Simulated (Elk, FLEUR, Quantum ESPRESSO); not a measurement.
# One structure in several programs: TbHSe (P-6m2, 3 atoms in the cell)

Self-consistent single point, at a second geometry (lattice scaled by 0.98). First geometry:

```
CELL_PARAMETERS angstrom
      3.80634     0.00000     0.00000
     -1.90317     3.29638     0.00000
      0.00000     0.00000     3.87490
ATOMIC_POSITIONS crystal
  Tb 0.00000 0.00000 0.00000
  H  0.33333 0.66667 0.00000
  Se 0.66667 0.33333 0.50000
```
Moments meant for the start (each program seeds them in its own way; μB, in the order of the atoms Tb H Se): 6.0 0.0 0.0.

Shared settings, as Quantum ESPRESSO writes them: occupations = smearing; smearing = fermi-dirac; degauss = 0.0036749 Ry; nspin = 2; K_POINTS = automatic 5 5 5 0 0 0. Potentials and cutoffs stand in the table.

```csv
code,model,ΔF from the first geometry (meV/atom),size of the net moment (μB/atom),cutoff
FLEUR,"PBEsol, all-electron FLAPW (FLEUR), scalar-relativistic valence",14.4,2.00,Kmax 4.7 1/bohr
Elk,"PBEsol, all-electron FP-LAPW, Elk's shipped species files, default APW+lo basis",–,0.00,rgkmax 7
Quantum ESPRESSO,"PBEsol, SSSP 1.1.2 efficiency (PBE) pseudopotentials",10.4,2.00,55 Ry
```

A dash marks a value that a program does not give, or that is left out as unsure.

Elk's run lost its starting moment and ended non-magnetic, while FLEUR and Quantum ESPRESSO keep about 6 μB per cell, nearly all on Tb. Tb has an open 4f shell that carries a moment, so Elk's zero is a wrong state of this run, not a property of the compound or a difference in accuracy.

On FLEUR's run: spin-orbit coupling is off. With one magnetic atom in the cell only a parallel order is possible. With U or open f shells several self-consistent states can exist. The f electrons are in the valence without U or exact exchange, which can misplace them near the Fermi level. Spin-orbit terms, which matter for f shells, are left out.

The spread over the programs that give each value: ΔF from the first geometry within 4.0 meV/atom.

FLEUR and Elk treat all electrons, but the usual bases taken here (sphere radii, linearisation, local orbitals, empty states) were not tested for convergence, so the values are no reference for the others.

The shared mesh is coarse (it stands for a supercell whose shortest vector is 19 Å), so the values are not converged in it.

The starting cell comes from a database of computed structures (which also holds hypothetical and non-ambient phases and stackings), without a prior relaxation at this level. Its lattice was rescaled by a random factor within 2.5 % of one. For this run, on top of that: lattice scaled by 0.98.

Left out of this page: unnamed code (with a known weakness of the program).
